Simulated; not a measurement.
Input and output of a self-consistent single point for MnO (Fm-3m, 4 atoms in the cell) (unnamed code).

Computed with PBE+U, PAW files (plane waves; the unnamed code).

```
MnO
1.0
    4.42446     2.21223     2.21223
    2.21223     4.42446     2.21223
    2.21223     2.21223     4.42446
Mn O
2 2
Direct
  0.00000   0.00000   0.00000
  0.50000   0.50000   0.50000
  0.25000   0.25000   0.25000
  0.75000   0.75000   0.75000
```
Moments meant for the start (each program seeds them in its own way; μB, in the order of the atoms Mn Mn O O): 5.0 -5.0 0.0 0.0.

Reference input (self-consistent single point, DFT, PBE, plane waves, PAW files): kpoints.mp_grid.grid = 12 12 12; hamiltonian.xc = pbe; hamiltonian.pseudopotentials = {kind: paw} (the program's default PAW files); magnetization.spin_polarized = true; scf.occupations.method = gaussian; scf.occupations.width = 0.0015 Ry. This run's input differs from it in these lines:

```diff
@@ -16,2 +16,6 @@
   pseudopotentials: { paw: { folder: ./paw }, kind: paw }
+  hubbard:
+    sites:
+      - { species: Mn, l: d, u_eff: 7.0 }
+    projectors: ortho-atomic
 magnetization:
```

Output (repeated stretches shortened):

```
SCF iter   1: F=—  HF=-8931.222555 eV  |F-HF|=—  |Δ(HF+E_count)|=         —  Δρ=7.52e-2 (↑7.52e-2 ↓7.52e-2)  dr2=7.04e0  dr2_m=9.80e-2  M=0.000 μB ∫|m|=9.479 μB  β_m=1.00  ethr=3.10e-3  ⟨swp⟩=4.9  Hψ=22160  notcnv=0  defer=60
all-band conjugate gradients solve this SCF's bands
preconditioner: auto → none
   [... lines left out ...]
SCF iter  10: F=—  HF=-8930.328344 eV  |F-HF|=—  |Δ(HF+E_count)|=   1.37e-6  Δρ=4.31e-5 (↑4.31e-5 ↓4.31e-5)  dr2=1.64e-6  dr2_m=1.01e-7  M=0.000 μB ∫|m|=9.601 μB  β_m=0.61  ethr=2.38e-10  ⟨swp⟩=9.2  Hψ=30094  notcnv=0
SCF iter  11: F=-8930.328343 eV  HF=-8930.328343 eV  |F-HF|=1.82e-10  |Δ(HF+E_count)|=   8.70e-7  Δρ=2.44e-6 (↑2.44e-6 ↓2.44e-6)  dr2=7.56e-10  dr2_m=1.93e-9  M=0.000 μB ∫|m|=9.601 μB  ethr=2.38e-10  ⟨swp⟩=3.0  Hψ=23043  notcnv=0
SCF 1 converged in 11 iterations: F = -8930.328343 eV  dr2 = 7.56e-10
Magnetization: 0.0000 μB (21.0000 up, 21.0000 down)
Absolute magnetization: 9.6030 μB (∫|ρ↑−ρ↓|, with the PAW one-centre terms)
Spin contamination: 4.9699 ħ² per cell (⟨S²⟩ above its minimum at these occupations)
Per-site moments (μB) at R_I (Å): [(4.290465907272728, 0.912544875), (-4.290465907272728, 0.912544875), (3.63135011264331e-16, 0.912544875), (-3.4083338839068923e-16, 0.912544875)]
Free energy (F): -8930.328343 eV
Internal energy: -8930.328343 eV  (E = F + TS)
E sigma→0 (E₀):  -8930.328343 eV
Fermi energy:    12.780497 eV
--- Forces (eV/Å), atoms counted from 1 ---
  atom   1  Mn    -0.00000000     0.00000000    -0.00000000
   [... zero for the other atoms too ...]
--- Stress (GPa, compression-positive) ---
       14.264360      -0.895841      -0.895841
       -0.895841      14.264360      -0.895841
       -0.895841      -0.895841      14.264360
  P = ⅓ Tr σ = 14.2644 GPa (142.644 kbar)
  The stress holds the Pulay correction. Without it, at fixed plane waves, as pw.x and ABINIT print it: P = 13.8164 GPa
Occupation matrices written to occupation_matrices
```

The run converged in 11 iterations. Against the reference run the pressure goes from 1.62 to 14.26 GPa and the gap on the mesh goes from 0.892 to 2.157 eV.

The starting cell has typed, rounded lattice constants, without a prior relaxation at this level. Its lattice was rescaled by a random factor within 2.5 % of one. The magnetic order is the one reached from the typed start; others were not searched systematically. With U or open f shells several self-consistent states can exist. With a pressure of about 14 GPa the cell is away from its equilibrium volume at this level. The unnamed code's pressure includes its estimate of the finite-basis (Pulay) stress.

These are the values that this program gave, and no reference: magnets with a U can end in a higher state.

Keys are those of the unnamed code.
